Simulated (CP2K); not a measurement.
Several settings converged on ScGa₃ (P4mm, 4 atoms in the cell)

```yaml
crystal:
  lattice:
    - [4.06135, 0.00000, 0.00000]
    - [0.00000, 4.06135, 0.00000]
    - [0.00000, 0.00000, 4.06135]
  atoms:
    - { symbol: Sc, position: [0.00000, 0.00000, 0.01231] }
    - { symbol: Ga, position: [0.50000, 0.50000, 0.00000] }
    - { symbol: Ga, position: [0.00000, 0.50000, 0.50000] }
    - { symbol: Ga, position: [0.50000, 0.00000, 0.50000] }
```

Base method: CP2K with PBEsol, GPW, DZVP-MOLOPT-SR-GTH basis, GTH-PBE potentials (GTH_POTENTIALS).

Base settings: CUTOFF = 600 Ry; REL_CUTOFF = 50 Ry; SMEAR/METHOD = GAUSSIAN; SIGMA = 0.1 eV; KPOINTS/SCHEME = MONKHORST-PACK 3 3 3; XC_FUNCTIONAL = PBE:PBESOL; Sc/BASIS_SET = DZVP-MOLOPT-SR-GTH-q11; Sc/POTENTIAL = GTH-PBE-q11; Ga/BASIS_SET = DZVP-MOLOPT-SR-GTH-q13; Ga/POTENTIAL = GTH-PBE-q13.

Core times come from one kind of shared machine, to one figure; runs under 30 s give none.

**The cutoff of the density grid**

The mesh stays at the base's, so the ladder's end is converged at best in this setting alone.

Only quantities that move along the ladder and can be compared are tabulated.

```tsv
CUTOFF	free energy less the last step's (meV/atom)	pressure (GPa)	core time / last (rough)
270 Ry	-39.55	-0.39	0.8
330 Ry	-39.56	-0.39	0.7
420 Ry	-0.52	-1.13	0.8
600 Ry	3.07	-1.35	0.9
1440 Ry	0.00	-1.39	1
```

Coarsest CUTOFF that holds the free energy within 5 meV/atom: not settled: the last two steps still differ by 3.1 meV/atom, over half the tolerance, so the ladder does not show it.

Coarsest CUTOFF that holds the pressure within 0.2 GPa of the last step, with all finer ones: 600 Ry; the step before is off by 0.26 GPa.

Two neighbours can agree and both be off: 270 Ry and 330 Ry differ by 0.01 meV/atom in the free energy, yet lie about 40 meV/atom from the last step. CP2K rounds its grids up to allowed FFT sizes, so in a small cell two nearby cutoffs can give the same finest grid; such agreement is no sign of convergence.

**The setting basis**

Level: DFT PBEsol, GPW, TZV2P-MOLOPT-SR-GTH basis, GTH-PBE potentials (GTH_POTENTIALS).

Moved along: Sc/BASIS_SET, Ga/BASIS_SET. The two MOLOPT-PBE rows also take their GTH-PBE potentials from another file (POTENTIAL_UZH), so their differences from the other rows aren't from the basis alone.

The second cell is the first with its lattice scaled by 0.98.

The mesh stays at the base's, so the ladder's end is converged at best in this setting alone.

The sets are ordered by size and need not be nested.

Only quantities that move along the ladder and can be compared are tabulated.

```tsv
basis (functions)	energy of the compressed cell less the first (meV/atom)	pressure (GPa)	largest difference of a force vector from the last step's (eV/Å)	core time / last (rough)
SZV-MOLOPT-SR-GTH-q11; SZV-MOLOPT-SR-GTH-q13 (37)	8.09	-1.63	0.029	–
DZVP-MOLOPT-SR-GTH-q11; DZVP-MOLOPT-SR-GTH-q13 (101)	8.09	-1.35	0.002	0.7
TZVP-MOLOPT-PBE-GTH-q11; TZVP-MOLOPT-PBE-GTH-q13 (137)	9.41	-1.12	0.003	0.8
TZVP-MOLOPT-SR-GTH-q11; TZVP-MOLOPT-SR-GTH-q13 (137)	9.52	-1.15	0.001	0.6
TZV2P-MOLOPT-PBE-GTH-q11; TZV2P-MOLOPT-PBE-GTH-q13 (165)	9.31	-1.14	0.003	1
TZV2P-MOLOPT-SR-GTH-q11; TZV2P-MOLOPT-SR-GTH-q13 (165)	9.86	-1.09	0.000	1
```

Coarsest basis (functions) that holds the pressure within 0.5 GPa of the last step, with all finer ones: DZVP-MOLOPT-SR-GTH-q11; DZVP-MOLOPT-SR-GTH-q13 (101); the step before is off by 0.54 GPa.

Coarsest basis (functions) that holds the energy of the compressed cell less the first within 1 meV/atom: not settled: the last two steps still differ by 0.55 meV/atom, over half the tolerance, so the ladder does not show it.

Coarsest basis (functions) that holds the forces within 0.01 eV/Å of the last step, with all finer ones: DZVP-MOLOPT-SR-GTH-q11; DZVP-MOLOPT-SR-GTH-q13 (101); the step before is off by 0.029 eV/Å.

Two neighbours can agree and both be off: SZV-MOLOPT-SR-GTH-q11; SZV-MOLOPT-SR-GTH-q13 (37) and DZVP-MOLOPT-SR-GTH-q11; DZVP-MOLOPT-SR-GTH-q13 (101) differ by 0.00 meV/atom in the energy of the compressed cell less the first, yet lie about 1.8 meV/atom from the last step.

**The relaxed cell against the cutoff**

On ScGa3 (Pm-3m, 4 atoms in the cell): atoms on their sites.

In this ladder: EXTRAPOLATION = USE_GUESS; MAX_FORCE = 0.00039; RMS_FORCE = 0.00026; EXTERNAL_PRESSURE = 0 GPa.

The mesh stays at the base's, so the ladder's end is converged at best in this setting alone.

Only quantities that move along the ladder and can be compared are tabulated.

```tsv
CUTOFF	relaxed volume (Å³/atom)	relaxation steps	core time / last (rough)
300 Ry	16.652	5	0.7
420 Ry	16.504	5	0.8
600 Ry	16.466	5	1.0
900 Ry	16.461	5	1
```

Coarsest CUTOFF that holds the relaxed volume within 0.016 Å³/atom of the last step, with all finer ones: 600 Ry; the step before is off by 0.044 Å³/atom.

At the lowest cutoff the cell relaxes to a volume 1.2 % larger than at the highest.

On the base run: the starting cell comes from a database of computed structures (which also holds hypothetical and non-ambient phases and stackings), without a prior relaxation at this level. Its lattice was rescaled by up to half a per cent. One atom was moved a little off its site on purpose. Values carry the incompleteness of an atom-centred basis. The potentials were made for another functional than the one used. Without a gap this mesh is coarse (it stands for a supercell whose shortest vector is 12 Å).

Left out of this page: 1 run of the series unsound by tests on forces, stress, charge or solver warnings; 1 run of the series outside the window shown, repeating another row's setting, or not comparable.
